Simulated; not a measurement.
F on monolayer 1H WS2, one in a 3x3 cell, energies for each (79.2 Å²). Energies are against ½ F2(g), without zero-point or thermal terms; each row is named by its start.

Host crystal: monolayer 1H WS2, with a band gap (PBE, scalar-relativistic without spin-orbit coupling).

Calculation: PBE (plane waves to 420 eV, PAW).

Slab: 28 atoms; k 2x2x1, smearing 0.01 eV, dipole-corrected; 1 atoms held, the rest relaxed; each run with such symmetry as its start has; spin-polarised, no spin-orbit, no U, no dispersion correction.

A negative adsorption energy means that the adsorbate is more stable on the surface than in its reference. Starts that drift may end in the same place. Heights count from the host atoms within 0.3 Å of the top one.

| starting site | E_ads (eV) | height (Å) | nearest host atom (Å) | bonded to | change of the vacuum step (eV) | lateral drift (Å) | moment (μB) |
|---|---|---|---|---|---|---|---|
| top S | -0.39 | 1.85 | S 1.89 | S | 0.69 | 0.0 | 1.0 |
| over W at depth 1.6 Å | -0.40 | 1.78 | S 1.89 | S | 0.65 | 1.6 | 1.0 |
| hollow S-S-S | -0.40 | 1.77 | S 1.89 | S | 0.65 | 1.2 | 1.0 |
| bridge S-S (span 3.2 Å) | -0.40 | 1.77 | S 1.89 | S | 0.64 | 1.1 | 1.0 |
